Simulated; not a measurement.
Cost and result by functional for the adsorption energy of F on the 1x1 (100) surface of monoclinic ZrO2 (cut with top plane 2 O), one in a 1x1 cell, started at the site 'over Zr at depth 1.1 Å', in the program (plane waves, PAW). Single points on the PBE structure, on one kind of machine; costs are rough ratios of the slab run's core time (references not counted) to the cheapest single point. r2SCAN's cost holds its higher cutoff (500 against 420 eV). Differences are taken against r2SCAN for comparison alone: no measured value is at hand, so the table doesn't rank accuracy. The points keep PBE's geometry, so the relaxation of a polaron and the settling of charge on one site are left out.

Host crystal: monoclinic ZrO2, with a band gap (PBE, scalar-relativistic without spin-orbit coupling).

Set-up: 25 atoms, 9.4 Å thick at the start under the adsorbate (thin: gaps and levels are the slab's own); mesh 4x4x1; 0.01 eV smearing; dipole correction on; 12 atoms held, the rest relaxed; no symmetry held; spin-polarised, ending with about 1.0 μB a cell, a value that depends on the mesh; orders that need a larger cell were not tried, no spin-orbit, no U, no dispersion correction. The slab shows no gap over 0.04 eV on its mesh. At the end it is bonded to Zr. In PBE it is, or lies within 0.03 eV of, the lowest of the starts that converged. These notes are the PBE run's. r2SCAN: The program's check for a lower electronic state was not made. Adsorption energies are against ½ F2(g). A negative adsorption energy means that the adsorbate is more stable on the surface than in its reference.

```tsv
functional	relative cost	adsorption energy (eV)	less r2SCAN (eV)
RPBE	1	-1.54	0.22
r2SCAN	2	-1.76	0.00
PBE (the relaxed run's value)	–	-1.62	0.15
```

The values span 0.22 eV, while the single points' costs differ by a factor of roughly 2. Differences are of unrounded values.

The program is an electronic-structure code.
